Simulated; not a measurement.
Worked example: self-consistent single point of a (001) slab of SrO (cut from a parent of space group no. 225; 8 atoms in the cell).

Method: PBEsol, PAW files made with PBE (plane waves).

The change in words: vacuum of 10 angstrom (first run: 14 Å); efield.axis: default → 3; efield.dipole_correction: default → true. Reference geometry:
```
SrO
1.0
    3.63043     0.00000     0.00000
   -3.63043     3.63043     0.00000
    0.00000     0.00000    21.70131
O Sr
4 4
Direct
  0.00000   0.50000   0.44085
  0.00000   0.00000   0.32256
  0.00000   0.50000   0.67744
  0.00000   0.00000   0.55915
  0.00000   0.00000   0.44085
  0.00000   0.50000   0.32256
  0.00000   0.00000   0.67744
  0.00000   0.50000   0.55915
```

Reference input (self-consistent single point, DFT, PBEsol, plane waves, PAW files made with PBE): basis.ecutwfc = 420 eV; kpoints.mp_grid.grid = 9 9 1; hamiltonian.xc = pbesol; hamiltonian.pseudopotentials = {kind: paw} (the program's default PAW files); scf.occupations.method = fermi_dirac; scf.occupations.width = 0.05 eV. This run's input differs from it in these lines:

Input:
```diff
@@ -5,12 +5,12 @@
     - [-3.63042800, 3.63042800, 0.00000000]
-    - [0.00000000, 0.00000000, 21.70131100]
+    - [0.00000000, 0.00000000, 17.70131800]
   atoms:
-    - { symbol: O, position: [0.00000000, 0.50000000, 0.44085400] }
-    - { symbol: O, position: [0.00000000, 0.00000000, 0.32256100] }
-    - { symbol: O, position: [0.00000000, 0.50000000, 0.67743900] }
-    - { symbol: O, position: [0.00000000, 0.00000000, 0.55915000] }
-    - { symbol: Sr, position: [0.00000000, 0.00000000, 0.44085400] }
-    - { symbol: Sr, position: [0.00000000, 0.50000000, 0.32256100] }
-    - { symbol: Sr, position: [0.00000000, 0.00000000, 0.67743900] }
-    - { symbol: Sr, position: [0.00000000, 0.50000000, 0.55915000] }
+    - { symbol: O, position: [1.00000000, 0.50000000, 0.42748900] }
+    - { symbol: O, position: [0.00000000, 0.00000000, 0.28246500] }
+    - { symbol: O, position: [1.00000000, 0.50000000, 0.71753500] }
+    - { symbol: O, position: [0.00000000, 0.00000000, 0.57251600] }
+    - { symbol: Sr, position: [0.00000000, 0.00000000, 0.42748900] }
+    - { symbol: Sr, position: [1.00000000, 0.50000000, 0.28246500] }
+    - { symbol: Sr, position: [0.00000000, 0.00000000, 0.71753500] }
+    - { symbol: Sr, position: [1.00000000, 0.50000000, 0.57251600] }
 basis:
@@ -25,2 +25,5 @@
     kind: paw
+efield:
+  axis: 3
+  dipole_correction: true
 scf:
@@ -32,3 +35,2 @@
   eigenvalues: true
-  stress: true
```

Output (repeated stretches shortened):

```
SCF iter   1: F=—  HF=-16233.379465 eV  |F-HF|=—  |Δ(HF+E_count)|=         —  Δρ=1.05e-1  dr2=3.57e1  ethr=3.10e-3  p=0.000 e·Å  D=1.48e-10 V/Å  ΔV_dip=-0.00 eV  dr2_dipole=2.14e-8  V_vac-E_F(+/−)=9.95/9.95 eV  ⟨swp⟩=16.2  Hψ=4436  notcnv=0
all-band conjugate gradients solve this SCF's bands
efield: sawtooth ramp at fractional position 0.9500 (placed from the atoms, in the widest stretch of the axis that holds none …
   [... lines left out ...]
WARN: efield: at this solve's end the planar-averaged density reaches 2.58e-4 e/Å³ inside the ramp window [0.8935, 0.1065] (bound 1e-5 e/Å³) …
SCF 1 converged in 11 iterations: F = -16223.546811 eV  dr2 = 1.10e-8
Free energy (F): -16223.546811 eV
Internal energy: -16223.546811 eV  (E = F + TS)
E sigma→0 (E₀):  -16223.546811 eV
Fermi energy:    4.420913 eV
Dipole field:    D = -0.000002 V/Å  (p = -0.000003 e·Å, saw-weighted, corrected)
Work function:   Φ+ = withheld (plateau slope 2.3e-2 eV/Å)   Φ− = withheld (plateau slope 2.3e-2 eV/Å)
Levels:          The Fermi level and band energies are counted from a zero that moves with the ramp; work functions are not
Vacuum region:   at the solve's end the planar-averaged density reaches 2.58e-4 e/Å³ inside the ramp window [0.8935, 0.1065] (bound 1e-5 e/Å³)
--- Forces (eV/Å), atoms counted from 1 ---
  atom   1  O     -0.00000000     0.00000000    -0.20471650
  atom   2  O      0.00000000    -0.00000000     0.43911464
  atom   3  O      0.00000000     0.00000000    -0.43900911
  atom   4  O     -0.00000000     0.00000000     0.20462273
  atom   5  Sr    -0.00000000    -0.00000000    -0.12416322
  atom   6  Sr     0.00000000    -0.00000000    -0.07822936
  atom   7  Sr     0.00000000     0.00000000     0.07846937
  atom   8  Sr    -0.00000000     0.00000000     0.12390560
```

The run converged in 11 iterations. Against the reference run the free energy is nearly the same (within 1 meV/atom), the largest force stays at 0.439 eV/Å and the gap on the mesh goes from 2.664 to 2.552 eV.

The starting cell has typed, rounded lattice constants, without a prior relaxation at this level. The slab is cut from that crystal, and its faces are unrelaxed. Its lattice was rescaled by up to half a per cent. Spin polarisation is off, though cut faces can carry moments; a gap of a slab can lie between surface states.
